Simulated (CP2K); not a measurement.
Convergence study of shifted k-point meshes for InSb (R3m, 2 atoms in the cell)

```yaml
crystal:
  lattice:
    - [4.56831, 0.00000, 0.00000]
    - [2.28415, 3.95627, 0.00000]
    - [2.28415, 1.31876, 3.73001]
  atoms:
    - { symbol: In, position: [0.00447, 0.00447, 0.00447] }
    - { symbol: Sb, position: [0.25000, 0.25000, 0.25000] }
```

Method of the run: CP2K with LDA (Pade form), GPW, DZVP-MOLOPT-SR-GTH basis, GTH-PADE potentials (GTH_POTENTIALS).

Base settings: CUTOFF = 500 Ry; REL_CUTOFF = 40 Ry; SMEAR/METHOD = FERMI_DIRAC; ELECTRONIC_TEMPERATURE = 116.05 K; KPOINTS/SCHEME = MONKHORST-PACK 3 3 3; XC_FUNCTIONAL = PADE; In/BASIS_SET = DZVP-MOLOPT-SR-GTH-q13; In/POTENTIAL = GTH-PADE-q13; Sb/BASIS_SET = DZVP-MOLOPT-SR-GTH-q5; Sb/POTENTIAL = GTH-PADE-q5.

Shifted meshes do not hold Γ, so a gap read on them misses any band edge there.

Only quantities that move along the ladder and can be compared are tabulated.

The starting cell has typed, rounded lattice constants, without a prior relaxation at this level. Its lattice was rescaled by up to half a per cent. One atom was moved a little off its site on purpose. Spin-orbit coupling is off. Values carry the incompleteness of an atom-centred basis. The run gives no clean gap (levels at the Fermi energy touch, overlap or are partly filled at this smearing), which alone does not show that the compound is a metal. Without a gap this mesh is coarse (it stands for a supercell whose shortest vector is 14 Å).

Steps (KPOINTS/SCHEME): MONKHORST-PACK 2 2 2; MACDONALD 3 3 3 0.1666666667 0.1666666667 0.1666666667; MONKHORST-PACK 4 4 4; MACDONALD 5 5 5 0.1 0.1 0.1; MONKHORST-PACK 6 6 6; MACDONALD 7 7 7 0.07142857143 0.07142857143 0.07142857143; MONKHORST-PACK 8 8 8; MACDONALD 9 9 9 0.05555555556 0.05555555556 0.05555555556; MONKHORST-PACK 10 10 10; MACDONALD 11 11 11 0.04545454545 0.04545454545 0.04545454545.

Q: What is the coarsest KPOINTS/SCHEME that holds the free energy within 5 meV/atom of the last step, with all finer ones?

A: MONKHORST-PACK 4 4 4; the step before is off by 9.9 meV/atom.

Q: What is the coarsest KPOINTS/SCHEME that holds the pressure within 0.1 GPa of the last step, with all finer ones?

A: MACDONALD 3 3 3 0.1666666667 0.1666666667 0.1666666667; the step before is off by 0.12 GPa.

| KPOINTS/SCHEME | free energy less the last step's (meV/atom) | pressure (GPa) | largest difference of a force vector from the last step's (eV/Å) | gap on the mesh (eV) |
|---|---|---|---|---|
| MONKHORST-PACK 2 2 2 | 71.25 | 0.20 | 0.588 | 1.340 |
| MACDONALD 3 3 3 0.1666666667 0.1666666667 0.1666666667 | 9.91 | 0.04 | 0.105 | 0.806 |
| MONKHORST-PACK 4 4 4 | 2.55 | 0.05 | 0.011 | 0.791 |
| MACDONALD 5 5 5 0.1 0.1 0.1 | 1.02 | 0.06 | 0.009 | 0.631 |
| MONKHORST-PACK 6 6 6 | 0.52 | 0.07 | 0.011 | 0.635 |
| MACDONALD 7 7 7 0.07142857143 0.07142857143 0.07142857143 | 0.29 | 0.07 | 0.008 | 0.566 |
| MONKHORST-PACK 8 8 8 | 0.16 | 0.08 | 0.005 | 0.499 |
| MACDONALD 9 9 9 0.05555555556 0.05555555556 0.05555555556 | 0.08 | 0.08 | 0.003 | 0.420 |
| MONKHORST-PACK 10 10 10 | 0.03 | 0.08 | 0.001 | 0.355 |
| MACDONALD 11 11 11 0.04545454545 0.04545454545 0.04545454545 | 0.00 | 0.08 | 0.000 | 0.301 |
